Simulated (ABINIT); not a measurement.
## Input and output of a self-consistent single point for CoSi (P2_13, 8 atoms in the cell) (ABINIT)

Computed with PBE, norm-conserving pseudopotentials (PseudoDojo nc-sr-05 PBE standard) (plane waves; ABINIT).

Input as run:

```
# CoSi, PseudoDojo nc-sr-05 PBE standard
pp_dirpath "./"
pseudos "Co.upf, Si.upf"
acell 4.4409770000 4.4409770000 4.4409770000 Angstrom
rprim
         1.0000000000    0.0000000000    0.0000000000
         0.0000000000    1.0000000000    0.0000000000
         0.0000000000    0.0000000000    1.0000000000
natom 8
ntypat 2
znucl 27 14
typat 1 1 1 1 2 2 2 2
xcart
         7.1678038614    5.4205415222    2.9716887336
         5.4205415222    2.9716887336    7.1678038614
         2.9716887336    7.1678038614    5.4205415222
         1.2244263943    1.2244263943    1.2244263943
         1.3137197242    2.8823954036    5.5098348521
         2.8823954036    5.5098348521    1.3137197242
         5.5098348521    1.3137197242    2.8823954036
         7.0785105315    7.0785105315    7.0785105315
ecut 48
occopt 7
tsmear 0.00367493
nband 53
kptopt 1
ngkpt 9 9 9
nshiftk 1
shiftk 0 0 0
nstep 80
tolvrs 1.0e-10
prtwf 0
prtden 0
prtvol 1
enunit 1
```

Log, with long lists cut:

```
 Symmetries : space group P2_1 3 (#198); Bravais cP (primitive cubic)

 -outvars: echo values of preprocessed input variables --------
            acell      8.3922302924E+00  8.3922302924E+00  8.3922302924E+00 Bohr
             ecut      4.80000000E+01 Hartree
           enunit           1
              ixc     -101130
         kptrlatt        9    0    0      0    9    0      0    0    9
          kptrlen      7.55300726E+01
            natom           8
            nband          53
            ngfft          54      54      54
             nkpt          45
            nstep          80
             nsym          12
           ntypat           2
           occopt           7
          spgroup         198
           tolvrs      1.00000000E-10
           tsmear      3.67493000E-03 Hartree
            typat      1  1  1  1  2  2  2  2
             xred      8.5409999736E-01  6.4589999827E-01  3.5409999736E-01
                       6.4589999827E-01  3.5409999736E-01  8.5409999736E-01
                       3.5409999736E-01  8.5409999736E-01  6.4589999827E-01
                       1.4589999827E-01  1.4589999827E-01  1.4589999827E-01
                       1.5653999822E-01  3.4345999740E-01  6.5653999822E-01
                       3.4345999740E-01  6.5653999822E-01  1.5653999822E-01
                       6.5653999822E-01  1.5653999822E-01  3.4345999740E-01
                       8.4345999740E-01  8.4345999740E-01  8.4345999740E-01
            znucl       27.00000   14.00000

== DATASET  1 ==================================================================

 Real(R)+Recip(G) space primitive vectors, cartesian coordinates (Bohr,Bohr^-1):
 R(1)=  8.3922303  0.0000000  0.0000000  G(1)=  0.1191578  0.0000000  0.0000000
 R(2)=  0.0000000  8.3922303  0.0000000  G(2)=  0.0000000  0.1191578  0.0000000
 R(3)=  0.0000000  0.0000000  8.3922303  G(3)=  0.0000000  0.0000000  0.1191578
 Unit cell volume ucvol=  5.9106083E+02 bohr^3
 Angles (23,13,12)=  9.00000000E+01  9.00000000E+01  9.00000000E+01 degrees

 getcut: wavevector=  0.0000  0.0000  0.0000  ngfft=  54  54  54
         ecut(hartree)=     48.000   => boxcut(ratio)=   2.06315

12 -101130 2 -1 1388                          pspcod,pspxc,lmax,lloc,mmax
     nproj     2     2     2

12 -101130 2 -1 1510                          pspcod,pspxc,lmax,lloc,mmax
     nproj     2     2     2

   9.43803238E+03                                ecore*ucvol(ha*bohr**3)

_setup2: Arith. and geom. avg. npw (full set) are    9388.394    9388.384

--- !BeginCycle
solver: {iscf: 7, nstep: 80, nline: 4, wfoptalg: 0, }
tolerances: {tolvrs: 1.00E-10, }
...

     iter   Etot(hartree)      deltaE(h)  residm     vres2
 ETOT  1  -626.01842484595    -6.260E+02 3.234E-01 3.186E+03
 ETOT  2  -618.13039890053     7.888E+00 5.120E-02 4.687E+04
 ETOT  3  -627.52231307986    -9.392E+00 1.982E-02 7.682E+03
 ETOT  4  -627.72670693530    -2.044E-01 1.231E-02 6.850E+03
 ETOT  5  -627.53289520622     1.938E-01 2.143E-03 7.826E+03
 ETOT  6  -629.22607173252    -1.693E+00 3.679E-03 6.643E+01
   [... 6 lines left out ...]
 ETOT 13  -629.24856409984    -1.300E-07 2.519E-04 1.179E-04
 ETOT 14  -629.24856411877    -1.893E-08 1.434E-04 6.483E-07
 ETOT 15  -629.24856411899    -2.175E-10 1.620E-04 1.821E-07
 ETOT 16  -629.24856411904    -4.798E-11 9.081E-05 1.898E-09
 ETOT 17  -629.24856411903     6.366E-12 9.898E-05 5.619E-11

 At SCF step   17       vres2   =  5.62E-11 < tolvrs=  1.00E-10 =>converged.

 Cartesian components of stress tensor (hartree/bohr^3)
  sigma(1 1)=  5.55380318E-05  sigma(3 2)=  0.00000000E+00
  sigma(2 2)=  5.55380318E-05  sigma(3 1)=  0.00000000E+00
  sigma(3 3)=  5.55380318E-05  sigma(2 1)=  0.00000000E+00

 ----iterations are completed or convergence reached----

 reduced coordinates (array xred) for    8 atoms
       0.854099997359      0.645899998269      0.354099997359
       0.645899998269      0.354099997359      0.854099997359
       0.354099997359      0.854099997359      0.645899998269
       0.145899998269      0.145899998269      0.145899998269
       0.156539998223      0.343459997405      0.656539998223
       0.343459997405      0.656539998223      0.156539998223
       0.656539998223      0.156539998223      0.343459997405
       0.843459997405      0.843459997405      0.843459997405
 cartesian forces (eV/Angstrom) at end:
    1      0.03288815902596    -0.03288815902596     0.03288815902596
    2     -0.03288815902596     0.03288815902596     0.03288815902596
    3      0.03288815902596     0.03288815902596    -0.03288815902596
    4     -0.03288815902596    -0.03288815902596    -0.03288815902596
    5      0.01469812813002    -0.01469812813002     0.01469812813002
    6     -0.01469812813002     0.01469812813002     0.01469812813002
    7      0.01469812813002     0.01469812813002    -0.01469812813002
    8     -0.01469812813002    -0.01469812813002    -0.01469812813002
 frms,max,avg= 2.5472200E-02 3.2888159E-02   0.000E+00  0.000E+00  0.000E+00 e/A
 length scales=  8.392230292444  8.392230292444  8.392230292444 bohr
              =  4.440977000000  4.440977000000  4.440977000000 angstroms
 Fermi (or HOMO) energy (eV) =  11.63113   Average Vxc (eV)= -13.09862
 Eigenvalues (   eV  ) for nkpt=  45  k points:
 kpt#   1, nband= 53, wtk=  0.00137, kpt=  0.0000  0.0000  0.0000 (reduced coord)
 -83.23254  -83.22161  -83.22161  -83.22161  -46.59383  -46.59383  -46.59383  -46.55419
 -46.52799  -46.52799  -46.52799  -46.49288  -46.49288  -46.47806  -46.47806  -46.47806
  -2.01742    3.45651    3.45651    3.45651    6.14922    6.14922    6.14922    7.87701
   7.87701    7.87701    8.55530    8.57465    8.57465    8.93502    8.93502    8.93502
   9.35215    9.35215    9.35215   10.72740   10.72740   10.72740   10.85834   10.85834
  11.61617   11.61617   11.61617   14.08374   14.08374   14.08374   14.50069   14.50069
  15.16498   15.16498   15.16498   16.42736   17.68832
 prteigrs : prtvol=0 or 1, do not print more k-points.

--- !EnergyTerms
comment             : Components of total free energy in Hartree
kinetic             :  2.78287591722913E+02
hartree             :  2.02195050937114E+02
xc                  : -1.18805612513556E+02
Ewald energy        : -3.65057741059142E+02
psp_core            :  1.59679544239305E+01
local_psp           : -5.68592965142774E+02
non_local_psp       : -7.32425971845858E+01
internal            : -6.29248318816101E+02
'-kT*entropy'       : -2.45302931728330E-04
total_energy        : -6.29248564119032E+02
total_energy_eV     : -1.71227242215968E+04
band_energy         : -5.03729032218617E+01
...

-Cartesian components of stress tensor (GPa)         [Pressure= -1.6340E+00 GPa]
- sigma(1 1)=  1.63398503E+00  sigma(3 2)=  0.00000000E+00
- sigma(2 2)=  1.63398503E+00  sigma(3 1)=  0.00000000E+00
- sigma(3 3)=  1.63398503E+00  sigma(2 1)=  0.00000000E+00

 Calculation completed.
```

The run converged in 17 iterations.

The starting cell comes from a database of computed structures (which also holds hypothetical and non-ambient phases and stackings), without a prior relaxation at this level. Its lattice was rescaled by a random factor within 2.5 % of one. Spin polarisation is off.

Cost on one core of a shared machine: roughly 20 min.
